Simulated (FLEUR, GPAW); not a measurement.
A FLEUR input for a self-consistent single point of GaAgSe₂ (I-42d, 8 atoms in the cell) (DFT, PBE, all-electron FLAPW (FLEUR), scalar-relativistic valence):

Input of the input generator:

```
GaAgSe2
&input film=f /
-5.5382354712 5.5382354712 10.2697903236
5.5382354712 -5.5382354712 10.2697903236
5.5382354712 5.5382354712 -10.2697903236
1.0
1.0 1.0 1.0

8
31 0.2500000000 0.7500000000 0.5000000000
31 0.5000000000 0.5000000000 -0.0000000000
47 0.0000000000 0.0000000000 -0.0000000000
47 0.7500000000 0.2500000000 0.5000000000
34 0.5933600000 0.6250000000 0.4683600000
34 0.3750000000 0.8433600000 0.9683600000
34 0.1566400000 0.1250000000 0.5316400000
34 0.8750000000 0.4066400000 0.0316400000

&comp jspins=1 /
&kpt div1=3 div2=3 div3=3 /
&end /
```

```xml
<?xml version="1.0" encoding="UTF-8" standalone="no"?>
<fleurInput fleurInputVersion="0.39">
   <comment>
      GaAgSe2                                                                                             
   </comment>
   <calculationSetup>
      <cutoffs Kmax="4.1" Gmax="16.4" GmaxXC="16.4" numbands="0"/>
      <scfLoop itmax="100" minDistance="0.00001" maxIterBroyd="99" imix="Anderson" alpha="0.05" precondParam="0.0" spinf="2.0"/>
      <coreElectrons ctail="T" frcor="F" kcrel="0" coretail_lmax="0"/>
      <xcFunctional name="pbe" relativisticCorrections="F"/>
      <magnetism jspins="1"/>
      <soc l_soc="F" theta="0.0" phi="0.0" spav="F"/>
      <expertModes spex="0" secvar="F"/>
      <geometryOptimization l_f="T" forcealpha="1.0" forcemix="BFGS" epsdisp="0.00001" epsforce="0.00001"/>
      <ldaU l_linMix="F" mixParam="0.05" spinf="1.0"/>
   </calculationSetup>
   <cell>
      <bzIntegration valenceElectrons="124.0" mode="hist" fermiSmearingEnergy="0.00073499">
         <kPointListSelection listName="default-1"/>
         <!-- k-points included here -->
         <xi:include xmlns:xi="http://www.w3.org/2001/XInclude" href="kpts.xml"> </xi:include>
      </bzIntegration>
      <!-- symmetry operations included here -->
      <xi:include xmlns:xi="http://www.w3.org/2001/XInclude" href="sym.xml"> </xi:include>
      <bulkLattice scale="1.0">
         <bravaisMatrix>
            <row-1>   -5.5382354712000001     5.5382354712000001    10.2697903236000005</row-1>
            <row-2>    5.5382354712000001    -5.5382354712000001    10.2697903236000005</row-2>
            <row-3>    5.5382354712000001     5.5382354712000001   -10.2697903236000005</row-3>
         </bravaisMatrix>
      </bulkLattice>
   </cell>
   <atomSpecies>
      <species name="Gallium (Ga)" element="Ga" atomicNumber="31">
         <mtSphere radius="2.05" gridPoints="725" logIncrement="0.017"/>
         <atomicCutoffs lmax="8" lnonsphr="6"/>
         <electronConfig flipSpins="F">
            <coreConfig>(1s1/2) (2s1/2) (2p1/2) (2p3/2) (3s1/2) (3p1/2) (3p3/2)</coreConfig>
            <valenceConfig>(4s1/2) (3d3/2) (3d5/2) (4p1/2) (4p3/2)</valenceConfig>
            <stateOccupation state="(4p1/2)" spinUp="0.1666666666667" spinDown="0.1666666666667"/>
            <stateOccupation state="(4p3/2)" spinUp="0.3333333333333" spinDown="0.3333333333333"/>
         </electronConfig>
         <energyParameters s="4" p="4" d="3" f="4"/>
         <lo type="HELO" l="2" n="4" eDeriv="0"/>
      </species>
      <species name="Silver (Ag)" element="Ag" atomicNumber="47">
         <mtSphere radius="2.43" gridPoints="857" logIncrement="0.015"/>
         <atomicCutoffs lmax="10" lnonsphr="8"/>
         <electronConfig flipSpins="F">
            <coreConfig>(1s1/2) (2s1/2) (2p1/2) (2p3/2) (3s1/2) (3p1/2) (3p3/2) (4s1/2) (3d3/2) (3d5/2)</coreConfig>
            <valenceConfig>(4p1/2) (4p3/2) (5s1/2) (4d3/2) (4d5/2)</valenceConfig>
            <stateOccupation state="(5s1/2)" spinUp="0.5" spinDown="0.5"/>
         </electronConfig>
         <energyParameters s="5" p="5" d="4" f="4"/>
         <lo type="SCLO" l="1" n="4" eDeriv="0"/>
         <lo type="HELO" l="2" n="5" eDeriv="0"/>
      </species>
      <species name="Selenium (Se)" element="Se" atomicNumber="34">
         <mtSphere radius="2.05" gridPoints="725" logIncrement="0.017"/>
         <atomicCutoffs lmax="8" lnonsphr="6"/>
         <electronConfig flipSpins="F">
            <coreConfig>(1s1/2) (2s1/2) (2p1/2) (2p3/2) (3s1/2) (3p1/2) (3p3/2)</coreConfig>
            <valenceConfig>(4s1/2) (3d3/2) (3d5/2) (4p1/2) (4p3/2)</valenceConfig>
            <stateOccupation state="(4p1/2)" spinUp="0.6666666666667" spinDown="0.6666666666667"/>
            <stateOccupation state="(4p3/2)" spinUp="1.3333333333333" spinDown="1.3333333333333"/>
         </electronConfig>
         <energyParameters s="4" p="4" d="3" f="4"/>
         <lo type="HELO" l="2" n="4" eDeriv="0"/>
      </species>
   </atomSpecies>
   <atomGroups>
      <atomGroup species="Gallium (Ga)">
         <relPos label="                   1">1.000/4.000 -1.000/4.000 1.000/2.000</relPos>
         <relPos label="                   2">1.000/2.000 1.000/2.000 .0000000000</relPos>
         <force calculate="T" relaxXYZ="TTT"/>
      </atomGroup>
      <atomGroup species="Silver (Ag)">
         <relPos label="                   3">.0000000000 .0000000000 .0000000000</relPos>
         <relPos label="                   4">-1.000/4.000 1.000/4.000 1.000/2.000</relPos>
         <force calculate="T" relaxXYZ="TTT"/>
      </atomGroup>
      <atomGroup species="Selenium (Se)">
         <relPos label="                   5">-.4066400000 -3.000/8.000 .4683600000</relPos>
         <relPos label="                   6">3.000/8.000 -.1566400000 -.0316400000</relPos>
         <relPos label="                   7">.1566400000 1.000/8.000 -.4683600000</relPos>
         <relPos label="                   8">-1.000/8.000 .4066400000 .0316400000</relPos>
         <force calculate="T" relaxXYZ="TTT"/>
      </atomGroup>
   </atomGroups>
   <output dos="F" band="F" slice="F">
      <checks vchk="F" cdinf="F"/>
      <bandDOS minEnergy="-.5*Htr" maxEnergy="0.5*Htr" sigma="0.015" storeEVData="T"/>
      <vacuumDOS vacdos="F" integ="F" star="F" nstars="0" locx1="0.0" locy1="0.0" locx2="0.0" locy2="0.0" nstm="0" tworkf="0.0"/>
      <unfoldingBand unfoldBand="F" supercellX="1" supercellY="1" supercellZ="1"/>
      <plotting iplot="0" polar="F">
         <plot TwoD="T" vec1="  1.0  0.0  0.0" vec2="  0.0  1.0  0.0" vec3="  0.0  0.0  1.0" zero="  0.0  0.0  0.0" file="plot"/>
      </plotting>
      <chargeDensitySlicing numkpt="0" minEigenval="0.0" maxEigenval="0.0" nnne="0" pallst="F"/>
      <specialOutput eonly="F"/>
      <magneticCircularDichroism mcd="F" energyLo="-10.0" energyUp="0.0"/>
   </output>
  <!-- We include the file relax.xml here to enable relaxations (see documentation) -->
  <xi:include xmlns:xi="http://www.w3.org/2001/XInclude" href="relax.xml"> <xi:fallback/> </xi:include>
</fleurInput>
```

Task: Give the GPAW input for the same structure, mesh, smearing and functional.

Result: One input that does it (others would too):

```python
from ase import Atoms
from ase.units import GPa
from gpaw import GPAW

atoms = Atoms(['Ga', 'Ga', 'Ag', 'Ag', 'Se', 'Se', 'Se', 'Se'],
              cell=[[-2.930708, 2.930708, 5.434539],
                    [2.930708, -2.930708, 5.434539],
                    [2.930708, 2.930708, -5.434539]],
              scaled_positions=[[0.250000, 0.750000, 0.500000],
                                [0.500000, 0.500000, 0.000000],
                                [0.000000, 0.000000, 0.000000],
                                [0.750000, 0.250000, 0.500000],
                                [0.593360, 0.625000, 0.468360],
                                [0.375000, 0.843360, 0.968360],
                                [0.156640, 0.125000, 0.531640],
                                [0.875000, 0.406640, 0.031640]],
              pbc=True)

calc = GPAW(mode={'name': 'pw', 'ecut': 550},
            xc='PBE',
            kpts=(3, 3, 3),
            occupations={'name': 'fermi-dirac', 'width': 0.02},
            nbands=-8,
            convergence={'bands': -6},
            symmetry={'symmorphic': False, 'tolerance': 0.0005},
            maxiter=150,
            txt='-')

atoms.calc = calc

energy = atoms.get_potential_energy()
print('Energy (eV):', round(energy, 6))
forces = atoms.get_forces()
print('Forces (eV/Ang):')
print(forces.round(5))
stress = atoms.get_stress()
print('Stress (GPa, Voigt):', (stress / GPa).round(4))
```

Basis, cutoffs, solver keys and any potentials are the target program's own. This input uses DFT PBE, plane waves, GPAW PAW datasets PBE (gpaw-data 1.0.1).

The starting cell comes from a database of computed structures (which also holds hypothetical and non-ambient phases and stackings), without a prior relaxation at this level. Its lattice was rescaled by a random factor within 2.5 % of one.
